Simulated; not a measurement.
One system, several functionals: MgS (rock salt), {100} plane, cut in the gap of 2.62 Å between MgS and MgS layers, slip along <100>

Plane waves (420 eV; r2SCAN 500 eV), PAW. Every level runs on PBE's geometry and lattice, references too; where a level's own lattice differs, its energies carry a bias. One fault in a tilted cell, atoms relaxed along the normal alone, height held. The relaxation kept the symmetry of its start, so a lower minimum of less symmetry isn't excluded. Γ-centred 7×7×2 mesh, Fermi-Dirac smearing of 0.05 eV. Spin-orbit coupling is left out.

```tsv
level	highest fault energy of the shifts 1/6, 1/3, 1/2 and 2/3 (J/m²)	pressure of the bulk reference at PBE's lattice (GPa)	cost of a single point against PBEsol's (rough)
LDA	1.45	(withheld)	0.9
PBEsol	1.58	-2.0	1
PBE	1.64	0.0	like PBEsol
r2SCAN	(withheld)	(withheld)	2
```

Problem. What belongs in the gaps?

Solution. 
- LDA, pressure of the bulk reference at PBE's lattice (GPa): -4.3
- r2SCAN, highest fault energy of the shifts 1/6, 1/3, 1/2 and 2/3 (J/m²): 1.73
- r2SCAN, pressure of the bulk reference at PBE's lattice (GPa): -1.2
